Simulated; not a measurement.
O on the (111) surface of silicon (2x1 π-bonded chains, buckling started the other way; a constructed slab, bottom: one F on each bottom site, 4 F in the cell), one in a cell of 52 Å², energies for each. Energies are against ½ O2(g), without zero-point or thermal terms; each row is named by its start (#2, #3: further inequivalent places of a kind).

The numbers are results of PBE (plane waves to 420 eV, PAW), not measurements.

Model: 37-atom slab, 12.3 Å thick at the start with caps and adatoms under the adsorbate (thin: gaps and levels are the slab's own), 3x3x1 mesh, Fermi-Dirac 0.01 eV, dipole correction, 20 atoms held, the rest relaxed; each run with such symmetry as its start has; spin-polarised, no spin-orbit, no U, no dispersion correction.

A negative adsorption energy means that the adsorbate is more stable on the surface than in its reference. Heights count from the host atoms within 0.3 Å of the top one. Moments of ungapped slabs depend on the mesh.

| starting site | E_ads (eV) | height (Å) | nearest host atom (Å) | bonded to | change of the vacuum step (eV) | lateral drift (Å) | moment (μB) |
|---|---|---|---|---|---|---|---|
| top Si | -2.12 | 1.42 | Si 1.58 | Si | 1.41 | 0.3 | 0.0 |
| top Si #2 | -2.27 | 0.86 | Si 1.76 | 2 Si | 0.16 | 1.3 | 0.0 |
| over Si at depth 1.3 Å (the adsorbate broke or entered a bond of the host) | -3.43 | -0.09 | Si 1.66 | 2 Si | 0.11 | 0.8 | 0.0 |
| over Si at depth 1.3 Å #2 (the adsorbate broke or entered a bond of the host) | -3.23 | -0.29 | Si 1.67 | 2 Si | 0.06 | 0.6 | 0.0 |
| hollow Si-Si-Si-Si over Si at depth 7.5 Å (the adsorbate ended below the top plane of the host) | -1.60 | -1.92 | Si 1.84 | 3 Si | -0.15 | 0.0 | 0.2 |
| hollow Si over Si at depth 4.2 Å | -2.12 | 1.43 | Si 1.58 | Si | 1.42 | 0.9 | 0.0 |
| bridge Si-Si (span 5.9 Å) (the adsorbate ended below the top plane of the host) | -2.93 | -0.68 | Si 1.65 | 2 Si | 0.05 | 0.0 | 0.0 |
